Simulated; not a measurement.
The parent structure is GaSe (space group R3m, No. 160; a cell from a computed database, its experimental status unchecked; layered, stacked along the Cartesian z axis).

```
GaSe
1.0
    1.88599     1.08888     7.93155
   -1.88599     1.08888     7.93155
    0.00000    -2.17775     7.93155
Ga Se
2 2
Cartesian
  0.00000   0.00000   1.22622
  0.00000   0.00000  22.57726
  0.00000   0.00000  18.26508
  0.00000   0.00000  13.46787
```

Cartesian axes are those of the cell as printed.

Method: PBE-D3(BJ) (PAW, no SOC), earlier PAW set.

Before the change:

* **Hole mass**: 0.078 mₑ along k, 1.4 mₑ across (at T)
* **Width of the top valence band**: 2.31 eV

Perturbation: uniaxial stress, 1 GPa compression along z; all other stress components relax to zero.

Question: Estimate the effect on the energy relative to the base.

Answer: The energy rises by 1.8 meV/atom.

Question: What happens to the hole mass?

Answer: The hole mass goes from 0.078 mₑ along k, 1.4 mₑ across (at T) to 0.060 mₑ along k, 1.1 mₑ across (at T).

Question: How does this affect the width of the top valence band?

Answer: The width of the top valence band rises by 0.15 eV to 2.46 eV.

The levels and masses belong to the bands next to the band gap. Load acts through the strain it causes; cell and atoms are relaxed under it. Effective masses come from finite differences of ±0.01 Å⁻¹. Along k means along the line from Γ to the band edge. Beyond what the load breaks, stability against distortions was not tested.
